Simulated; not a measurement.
Spacing of the highest filled and lowest empty level at the zone centre in eight small model glasses of hand-chosen composition and density, fast-quenched (anions pushed apart in CHGNet runs), each at its PBE geometry, by PBE and by r2SCAN (plane waves, PAW). The cells are the first eight to finish that balance their formal charges, show no moments and no lower geometry on charging where those were tested, and have a gap at both levels; defect levels can set the spacings.

```tsv
cell	quench by	pressure (GPa)	levels at the gap	PBE (eV)	experiment, tabulated (eV)
Si30N44Ti3	CHGNet	0.3	localised at both edges	1.52	-
In9Ga9Zn9O41Ta2	CHGNet	3.0	localised at the filled edge	1.14	-
Si24O51Sc2	CHGNet	-0.7	localised at both edges	3.57	-
Si24O18C12N12H6	CHGNet	-3.5	localised at both edges	0.33	-
Si24O47F2	CHGNet	0.5	localised at the filled edge	5.13	-
Si12B24N40	CHGNet	-1.2	localised at both edges	1.88	-
Si24O47Cl2	CHGNet	0.5	localised at the filled edge	5.41	-
Hf18O35F2	CHGNet	1.5	localised at the filled edge	3.94	-
```

### Question
What does r2SCAN give, and how does it move these values against PBE?

### Answer
Si30N44Ti3 1.79, In9Ga9Zn9O41Ta2 1.59, Si24O51Sc2 4.07, Si24O18C12N12H6 0.39, Si24O47F2 5.84, Si12B24N40 2.27, Si24O47Cl2 6.10, Hf18O35F2 4.39 eV. It raises them by +0.07 to +0.72 eV, +0.44 eV on average. A straight line through the eight gives r2SCAN = 1.10 × PBE +0.16 eV, with a scatter of 0.09 eV.
